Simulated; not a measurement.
## What 1 layer does to TiNi

Start from TiNi in the CsCl type structure (space group Pm-3m, No. 221; a = 2.9705 Å; non-magnetic; a cell from a computed database, its experimental status unchecked). In the slab's cell below, x lies along a cube axis, y along a face diagonal and z along the layer's normal.

Modification: a free-standing slab of 1 layer (2 atoms, 2 a layer) is cut normal to [110], with 15 Å of vacuum and the in-plane cell held at bulk; symmetry makes the forces on the atoms of this flat layer vanish, so they kept their bulk positions, which doesn't show that the flat layer is stable.

Method: PBEsol, spin-orbit coupling left out. Settings: 16×11×1 k-points, 0.05 eV Fermi–Dirac smearing, for the changed cell.

The layer's space group (with vacuum) amounts to Pmmm (No. 47) and the shortest interatomic distance stays 2.573 Å. The band gap stays zero.

Final structure:

```
TiNi
1.0
    2.97051     0.00000     0.00000
    0.00000     4.20094     0.00000
    0.00000     0.00000    15.00000
Ti Ni
1 1
Cartesian
  1.48526   3.15070   7.50000
  0.00000   1.05023   7.50000
```

No phonon test of stability was made. Starting moments died away, wholly or in part, for the bulk crystal. The final runs are not spin-polarised. Spin was never tried for the layer, which has a higher density of states per atom at the Fermi level than the bulk and may be magnetic at this level.
